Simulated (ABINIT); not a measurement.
**How far to go with the k-point mesh: AgCl (I4mm, 2 atoms in the cell)**

```xyz
2
Lattice="0.0000 2.7611 2.7611 2.7611 0.0000 2.7611 2.7611 2.7611 0.0000" Properties=species:S:1:pos:R:3 pbc="T T T"
Ag     0.0000     0.0000     0.0500
Cl     2.7611     2.7611     2.7611
```

Method of the run: PBE, PAW (JTH v2.0 PBE PAW) (plane waves; ABINIT).

Base settings: pseudos = [Ag.GGA_PBE-JTH.xml, Cl.GGA_PBE-JTH.xml]; ecut = 707 eV; pawecutdg = 1415 eV; pawxcdev = 0; occopt = 3; tsmear = 0.02 eV; ngkpt = 4 4 4; nshiftk = 1; shiftk = 0 0 0; potentials = JTH v2.0 PBE PAW.

The second cell is the first with its lattice scaled by 0.98.

Only quantities that move along the ladder and can be compared are tabulated.

The count of work is k-points × plane waves × bands × iterations; it is no time. Core times come from one kind of shared machine, to one figure; runs under 30 s give none.

The starting cell has typed, rounded lattice constants, without a prior relaxation at this level. Its lattice was rescaled by up to half a per cent. One atom was moved a little off its site on purpose.

Steps (ngkpt): 2 2 2; 4 4 4; 5 5 5; 7 7 7; 9 9 9; 11 11 11; 13 13 13; 15 15 15; 18 18 18; 22 22 22.

### Question
What is the coarsest ngkpt that holds the pressure within 1 GPa of the last step, with all finer ones?

### Answer
4 4 4, at 0.013 of the last step's count of work; the step before is off by 6.0 GPa.

### Question
What is the coarsest ngkpt that holds the free energy within 5 meV/atom of the last step, with all finer ones?

### Answer
5 5 5, at 0.020 of the last step's count of work; the step before is off by 6.5 meV/atom.

### Question
What is the coarsest ngkpt that holds the energy of the compressed cell less the first within 0.2 meV/atom of the last step, with all finer ones?

### Answer
7 7 7, at 0.045 of the last step's count of work and about 0.06 of the last step's time; the step before is off by 0.29 meV/atom.

| ngkpt | free energy less the last step's (meV/atom) | energy of the compressed cell less the first (meV/atom) | pressure (GPa) | largest difference of a force vector from the last step's (eV/Å) | gap on the mesh (eV) | count of work / last | core time / last (rough) |
|---|---|---|---|---|---|---|---|
| 2 2 2 | 367.78 | 82.70 | 8.34 | 0.100 | 0.809 | 0.0020 | – |
| 4 4 4 | 6.50 | 33.60 | 2.52 | 0.002 | 0.901 | 0.013 | – |
| 5 5 5 | 1.14 | 32.38 | 2.38 | 0.000 | 1.051 | 0.020 | – |
| 7 7 7 | 0.06 | 32.11 | 2.35 | 0.000 | 0.981 | 0.045 | 0.06 |
| 9 9 9 | 0.01 | 32.09 | 2.35 | 0.000 | 0.951 | 0.077 | 0.09 |
| 11 11 11 | 0.00 | 32.09 | 2.35 | 0.000 | 0.936 | 0.14 | 0.1 |
| 13 13 13 | 0.00 | 32.09 | 2.35 | 0.000 | 0.927 | 0.22 | 0.2 |
| 15 15 15 | 0.00 | 32.09 | 2.35 | 0.000 | 0.922 | 0.34 | 0.3 |
| 18 18 18 | 0.00 | 32.09 | 2.35 | 0.000 | 0.905 | 0.53 | 0.5 |
| 22 22 22 | 0.00 | 32.09 | 2.35 | 0.000 | 0.905 | 1.0 | 1 |

The energy difference between the two cells stays within 1 meV/atom of the last step's from 5 5 5 on, the total only from 7 7 7 on: much of the error is common to both cells and cancels.

The gap on the mesh jumps up and down from mesh to mesh; it is no smooth measure of convergence.
